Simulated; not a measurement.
An input for WC-type WC(0001), W-ended-slab alone, frozen as in the stack:

Input:
```yaml
crystal:
  lattice:
    - [2.867253237, 0.0, 0.0]
    - [-1.433626618, 2.483114142, 0.0]
    - [0.0, 0.0, 36.03]
  atoms:
    - { symbol: W, position: [0.333333333, 0.666666667, 0.249950888] }
    - { symbol: C, position: [0.666666667, 0.333333333, 0.287930788] }
    - { symbol: W, position: [0.333333333, 0.666666667, 0.327946578] }
    - { symbol: C, position: [0.666666667, 0.333333333, 0.367409217] }
    - { symbol: W, position: [0.333333333, 0.666666667, 0.407037956] }
    - { symbol: C, position: [0.666666667, 0.333333333, 0.446984846] }
    - { symbol: W, position: [0.333333333, 0.666666667, 0.485261038] }
  symmetry: { detect: true }
basis:
  ecutwfc: 420
  ecutrho_ratio: 4
  xc_grid: 2
kpoints:
  mp_grid: { grid: [18, 18, 1] }
hamiltonian:
  xc: pbe
  dispersion: d3bj
  pseudopotentials: { kind: paw }
scf:
  n_extra_bands: 17
  occupations: { method: fermi_dirac, width: 0.05 }
output:
  forces: true
  eigenvalues: true
efield:
  axis: 3
  dipole_correction: true
```

The numbers are results of PBE+D3(BJ) (plane waves to 420 eV, PAW), not measurements. Scalar-relativistic, without spin–orbit coupling. Its k-point mesh 18×18×1, Fermi–Dirac width 0.05 eV. A dipole correction is on.

Task: What does the end of the output print (band table and long remarks left out, numbers rounded to eight decimals)?

Result: 
```
SCF converged after 9 iterations
Free energy (F): -42292.738413 eV
Harris-Foulkes:  -42292.738413 eV  (|F-HF|=4.81e-8)
Internal energy: -42292.727098 eV  (E = F + TS)
E sigma→0 (E₀):  -42292.732755 eV
Entropy (-TS):   -0.011315 eV (-1.616 meV/atom)
Fermi energy:    3.162752 eV
Dipole field:    D = 0.000136 V/Å  (p = 0.000193 e·Å, saw-weighted, corrected)
Work function:   Φ+ = 4.8381 eV   Φ− = 4.8430 eV
Levels:          The Fermi level and band energies are counted from a zero that moves with the ramp; work functions are not
--- Per-component energies (eV) ---
  E_band       = -1484.392575
  E_kinetic    = 2073.105371
  E_local      = -178285.219571  (includes V_loc(G=0)·N_el)
  E_nonlocal   = 78.901541
  E_hartree    = 88151.816504
  E_xc         = -1213.881813
  E_vxc        = -1136.439790  (∫ρ·V_xc dr)
  E_paw        = -34546.219982  (= ΣΔE_a)
  E_vpaw       = -518.362115  (= ΣTr[D̂ρ^β])
  E_aug_tail   = -0.000229  (compensation charges beyond the density's cutoff)
  E_efield     = 0.000000  (sawtooth field / dipole correction)
  E_vefield    = 0.000025  (∫n·V_field dr)
  E_ewald      = 81451.533156
  E_disp       = -2.762075  (pairwise vdW)
  E_smearing   = -0.011315  (= −TS)
  E_closure    = 0.000000  (closes the sum)
  Σ components = -42292.738413   (vs F -42292.738413, Δ=0.00e0)
--- Forces (eV/Å), atoms counted from 1 ---
  atom   1  W      0.00000000     0.00000000     0.01754605
  atom   2  C      0.00000000     0.00000000     0.00067396
  atom   3  W      0.00000000     0.00000000    -0.06113788
  atom   4  C      0.00000000     0.00000000     0.06270372
  atom   5  W      0.00000000     0.00000000     0.07258757
  atom   6  C      0.00000000     0.00000000     0.12856952
  atom   7  W      0.00000000     0.00000000    -0.22088653
  max |Σ_I F_I| component: 5.64e-5 eV/Å
```

Cost: about 30 core-seconds (a rough figure).
